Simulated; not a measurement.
Cell and atoms of amorphous Si₃₀N₄₀Ru: The frame is taken from the quench, at a set temperature of 300 K (mean kinetic temperature of the stretch 307 K), run with the CHGNet potential and a short-range wall. N atoms were pushed apart under 1.9 Å during the dynamics, to hinder bonds among them. The volume is set by the preparation, not predicted. It is a model cell: composition and starting density were chosen by hand, and all elements were melted together. The stretch lasted under a few ps.

```yaml
crystal:
  lattice:
    - [9.28576, 0.00000, 0.00000]
    - [0.00000, 9.28576, 0.00000]
    - [0.00000, 0.00000, 9.28576]
  atoms:
    - { symbol: Si, position: [0.06996, 0.25326, 0.49052] }
    - { symbol: Si, position: [0.38480, 0.99981, 0.29697] }
    - { symbol: Si, position: [0.57045, 0.54280, 0.61760] }
    - { symbol: Si, position: [0.65808, 0.86613, 0.16144] }
    - { symbol: Si, position: [0.06924, 0.52825, 0.90109] }
    - { symbol: Si, position: [0.86299, 0.27725, 0.94364] }
    - { symbol: Si, position: [0.05347, 0.80389, 0.76914] }
    - { symbol: Si, position: [0.79059, 0.01245, 0.89428] }
    - { symbol: Si, position: [0.82530, 0.56060, 0.13651] }
    - { symbol: Si, position: [0.13964, 0.81201, 0.42612] }
    - { symbol: Si, position: [0.36132, 0.01751, 0.83230] }
    - { symbol: Si, position: [0.00249, 0.58400, 0.55249] }
    - { symbol: Si, position: [0.45362, 0.75332, 0.51332] }
    - { symbol: Si, position: [0.33663, 0.48211, 0.76215] }
    - { symbol: Si, position: [0.11608, 0.05185, 0.01741] }
    - { symbol: Si, position: [0.40763, 0.22746, 0.54787] }
    - { symbol: Si, position: [0.40310, 0.47747, 0.01574] }
    - { symbol: Si, position: [0.91719, 0.33736, 0.24539] }
    - { symbol: Si, position: [0.74681, 0.79085, 0.63811] }
    - { symbol: Si, position: [0.24505, 0.27521, 0.24435] }
    - { symbol: Si, position: [0.64862, 0.01123, 0.43720] }
    - { symbol: Si, position: [0.56607, 0.25762, 0.77805] }
    - { symbol: Si, position: [0.58154, 0.74832, 0.89789] }
    - { symbol: Si, position: [0.96025, 0.01811, 0.62532] }
    - { symbol: Si, position: [0.15074, 0.25672, 0.77057] }
    - { symbol: Si, position: [0.20663, 0.54611, 0.26090] }
    - { symbol: Si, position: [0.90203, 0.00471, 0.32741] }
    - { symbol: Si, position: [0.38136, 0.77614, 0.06815] }
    - { symbol: Si, position: [0.73218, 0.62356, 0.37622] }
    - { symbol: Si, position: [0.06692, 0.77200, 0.11121] }
    - { symbol: N, position: [0.66304, 0.66436, 0.75253] }
    - { symbol: N, position: [0.01538, 0.85870, 0.28436] }
    - { symbol: N, position: [0.47380, 0.88668, 0.17947] }
    - { symbol: N, position: [0.01649, 0.35278, 0.86476] }
    - { symbol: N, position: [0.73455, 0.99465, 0.26183] }
    - { symbol: N, position: [0.25105, 0.25239, 0.43505] }
    - { symbol: N, position: [0.09781, 0.87862, 0.60220] }
    - { symbol: N, position: [0.22457, 0.13570, 0.89001] }
    - { symbol: N, position: [0.49590, 0.12021, 0.40875] }
    - { symbol: N, position: [0.36268, 0.41469, 0.18902] }
    - { symbol: N, position: [0.23026, 0.70357, 0.15172] }
    - { symbol: N, position: [0.48400, 0.38926, 0.87873] }
    - { symbol: N, position: [0.14313, 0.62358, 0.42670] }
    - { symbol: N, position: [0.50284, 0.63865, 0.03164] }
    - { symbol: N, position: [0.97505, 0.62151, 0.03954] }
    - { symbol: N, position: [0.08839, 0.87131, 0.95344] }
    - { symbol: N, position: [0.40866, 0.85400, 0.89067] }
    - { symbol: N, position: [0.81684, 0.37850, 0.08617] }
    - { symbol: N, position: [0.84252, 0.70148, 0.51137] }
    - { symbol: N, position: [0.74581, 0.71029, 0.20492] }
    - { symbol: N, position: [0.60703, 0.86739, 0.54607] }
    - { symbol: N, position: [0.93739, 0.09699, 0.98789] }
    - { symbol: N, position: [0.82095, 0.47947, 0.31635] }
    - { symbol: N, position: [0.97190, 0.18220, 0.33375] }
    - { symbol: N, position: [0.82724, 0.03627, 0.50416] }
    - { symbol: N, position: [0.56771, 0.34732, 0.61509] }
    - { symbol: N, position: [0.39424, 0.61561, 0.65092] }
    - { symbol: N, position: [0.69515, 0.88501, 0.97772] }
    - { symbol: N, position: [0.25318, 0.52890, 0.91648] }
    - { symbol: N, position: [0.56229, 0.60585, 0.43600] }
    - { symbol: N, position: [0.32075, 0.86038, 0.43237] }
    - { symbol: N, position: [0.97185, 0.40218, 0.55503] }
    - { symbol: N, position: [0.46285, 0.11238, 0.70716] }
    - { symbol: N, position: [0.04866, 0.16897, 0.64766] }
    - { symbol: N, position: [0.03811, 0.62941, 0.74344] }
    - { symbol: N, position: [0.73120, 0.18521, 0.84417] }
    - { symbol: N, position: [0.24979, 0.08600, 0.18455] }
    - { symbol: N, position: [0.28237, 0.33960, 0.67682] }
    - { symbol: N, position: [0.09737, 0.39660, 0.21926] }
    - { symbol: N, position: [0.86767, 0.90298, 0.75035] }
    - { symbol: Ru, position: [0.76289, 0.38082, 0.52159] }
```

Computed with PBE, scalar-relativistic without spin-orbit coupling (plane waves to 420 eV, PAW). Sampling: the zone centre alone; Fermi-Dirac width 0.01 eV; collinear spin, started from moments on atoms; no Hubbard U, moments started parallel, and no other order was tried (at the end a net moment of 2.0 μB). One k-point is coarse where levels lie close to the Fermi energy, as here: forces can move by some tenths of an eV/Å on a denser mesh.

### Question
What static pressure (without the ions' kinetic part) does the frame have on this sampling and cutoff?

### Answer
1.52 GPa

### Question
Give the forces on the atoms.

### Answer

| atom | Fx | Fy | Fz |
|---|---|---|---|
| Si1 | -0.32 | 2.69 | -1.49 |
| Si2 | -1.29 | 0.12 | 1.37 |
| Si3 | 1.32 | -1.57 | -0.46 |
| Si4 | 0.54 | 0.22 | -1.03 |
| Si5 | -0.74 | -0.38 | -0.14 |
| Si6 | 1.94 | -1.47 | -0.83 |
| Si7 | -0.68 | 2.04 | 0.75 |
| Si8 | 1.72 | 0.12 | 0.21 |
| Si9 | 0.68 | -0.60 | -0.36 |
| Si10 | 1.23 | -0.33 | 0.90 |
| Si11 | 0.48 | 2.12 | -1.32 |
| Si12 | -1.09 | -1.12 | 0.44 |
| Si13 | -0.59 | -1.15 | -0.41 |
| Si14 | 1.88 | 1.01 | -0.64 |
| Si15 | 0.57 | -0.45 | 0.03 |
| Si16 | -0.38 | 0.52 | 0.27 |
| Si17 | 1.01 | -0.40 | 2.07 |
| Si18 | 0.84 | 0.47 | 0.60 |
| Si19 | 0.55 | -0.52 | 0.53 |
| Si20 | 0.24 | -0.73 | 0.25 |
| Si21 | 1.28 | 1.61 | 0.53 |
| Si22 | 0.45 | -0.38 | 0.58 |
| Si23 | -0.05 | -0.26 | -1.11 |
| Si24 | -0.64 | -2.00 | -0.59 |
| Si25 | -0.88 | 0.47 | 0.37 |
| Si26 | 0.49 | -0.85 | -0.13 |
| Si27 | 0.33 | 1.34 | 0.84 |
| Si28 | -0.67 | -0.96 | -0.03 |
| Si29 | 0.70 | 0.81 | 1.12 |
| Si30 | -1.43 | 0.02 | -0.48 |
| N31 | 0.09 | 0.86 | 0.06 |
| N32 | 0.84 | 0.87 | -0.54 |
| N33 | 0.93 | 0.80 | 1.09 |
| N34 | 0.15 | 0.77 | 0.75 |
| N35 | -1.62 | 0.16 | 0.23 |
| N36 | 0.07 | -0.38 | -1.26 |
| N37 | -1.57 | 0.80 | 0.13 |
| N38 | 0.80 | -2.15 | 0.45 |
| N39 | -0.08 | -1.46 | -1.05 |
| N40 | -0.71 | 0.91 | 0.28 |
| N41 | 0.91 | -0.39 | 0.94 |
| N42 | 0.11 | 0.09 | -0.18 |
| N43 | -0.46 | 0.15 | -0.53 |
| N44 | 0.18 | 0.64 | -0.70 |
| N45 | -0.64 | -0.08 | 0.72 |
| N46 | 1.16 | 0.22 | 0.26 |
| N47 | -0.32 | 0.00 | 0.66 |
| N48 | -0.31 | -0.95 | -0.74 |
| N49 | 2.20 | -1.09 | -0.12 |
| N50 | -0.92 | -0.46 | 0.66 |
| N51 | -1.86 | 0.31 | -0.13 |
| N52 | -1.05 | 1.39 | 0.59 |
| N53 | 1.03 | 0.16 | -1.15 |
| N54 | 0.18 | -0.19 | -0.78 |
| N55 | 0.04 | -0.94 | -0.62 |
| N56 | -1.86 | -0.24 | -1.05 |
| N57 | 1.16 | 1.20 | -0.81 |
| N58 | -1.27 | -1.39 | 0.12 |
| N59 | -1.26 | 0.15 | 0.24 |
| N60 | -2.29 | 1.64 | 1.03 |
| N61 | 0.88 | 1.03 | -1.62 |
| N62 | 1.63 | 1.14 | -1.25 |
| N63 | -0.59 | -0.70 | 1.01 |
| N64 | 0.19 | -2.24 | 0.85 |
| N65 | 0.04 | -0.91 | -0.50 |
| N66 | -1.21 | 0.31 | 0.01 |
| N67 | -0.68 | 0.89 | -0.74 |
| N68 | -1.61 | -1.22 | -0.06 |
| N69 | -0.06 | -0.12 | 0.26 |
| N70 | 0.15 | 0.64 | 0.78 |
| Ru71 | 0.13 | -0.58 | 0.85 |
(forces in eV/Å)
